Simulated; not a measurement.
The reference is InAs in the zinc blende structure (space group F-43m, No. 216; a = 6.187 Å). Axes: x, y, z lie along the cube axes.

Computed with Kohn–Sham DFT with the PBE functional, run with PAW and 420 eV plane waves, spin-orbit coupling left out, earlier PAW set.

Before the change:

- Shortest interatomic distance = 2.679 Å
- Pressure = 0.0 GPa
- Band gap = zero

Now apply this change: tensor shear ε_xz = +2.76 % (engineering shear γ = 0.0552); the atoms relax in the strained cell.

### Question
Estimate the effect on the energy relative to the base.

### Answer
The energy goes up by 9.3 meV/atom.

### Question
Predict the new largest internal atomic displacement.

### Answer
The largest internal atomic displacement comes out as 0.026 Å.

### Question
How does this affect the shortest interatomic distance?

### Answer
The shortest interatomic distance decreases by 0.018 Å to 2.661 Å.

### Question
What happens to the pressure?

### Answer
The pressure (mean of the normal stresses, compression positive) stays 0.0 GPa.

### Question
Estimate the effect on the band gap.

### Answer
The band gap is still zero.

No phonon test of stability was made. The final runs are not spin-polarised. The zero or small gap of InAs can change with the level of theory.
